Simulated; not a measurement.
## A computed series for Tl3VSe4: pressure series

Start from Tl$_{3}$VSe$_{4}$ (space group I-43m, No. 217; a = 7.826 Å; a cell from a computed database, its experimental status unchecked).

Cell and atoms are relaxed at each pressure.

Level of theory: r2SCAN/PAW, without spin-orbit coupling, earlier PAW set.

```
pressure (GPa)  volume per atom (Å³/atom)
--------------  -------------------------
-2                                 33.354
-1                                 31.362
0                                  29.958
1.8                                28.108
4.2                                26.403
9                                       ?
18                                 21.528
30                                 19.392
```

### Question
Fit the third-order Birch–Murnaghan form P(V) = (3B₀/2)[(V₀/V)^(7/3) − (V₀/V)^(5/3)]·[1 + (3/4)(B₀′ − 4)((V₀/V)^(2/3) − 1)] (squares taken in P) to the rows shown and predict the withheld row.

### Answer
Least squares on the printed values gives V₀ = 29.986 Å³/atom, B₀ = 25.0 GPa, B₀′ = 4.6; this predicts 24.121 Å³/atom, and the run gives 24.119 Å³/atom, 0.002 lower.

Load acts through the strain it causes; cell and atoms are relaxed under it. Stability against distortions was not tested. No other phases were tried under pressure. Starting moments died away, wholly or in part, for the base; another magnetic solution may exist. The final runs are not spin-polarised.
